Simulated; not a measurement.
For LiNbO₃ (P2₁/c, No. 14, 40 atoms in the cell; start mp-1196213; a measured phase of this formula has another space group), LDA (plane waves, PAW) gives:

cohesive energy: 7.20 eV/atom
band gap: 3.41 eV

Question: What does r²SCAN (PAW) give for the same quantities?

Answer: 
- cohesive energy: 6.07 eV/atom (shrinks by 1.13 eV/atom)
- band gap: 3.84 eV (goes up by 0.43 eV)

Changes are worked out from the printed values.

Unless a cell is named, each level is at its own relaxed cell.

Levels without +SOC have no spin–orbit coupling; where heavier elements are present it shifts gaps, mostly down, and can invert bands. Density-functional gaps are differences of (generalised) Kohn–Sham levels.

Caveats: the relaxation could not lower the start's symmetry, so the cell can be a saddle point above a distorted one (LDA, r²SCAN). The program's density-functional and Hartree–Fock values are scalar-relativistic unless marked +SOC, with PAW data made under PBE.

A start named mp-… is a Materials Project structure, which need not be a measured phase.
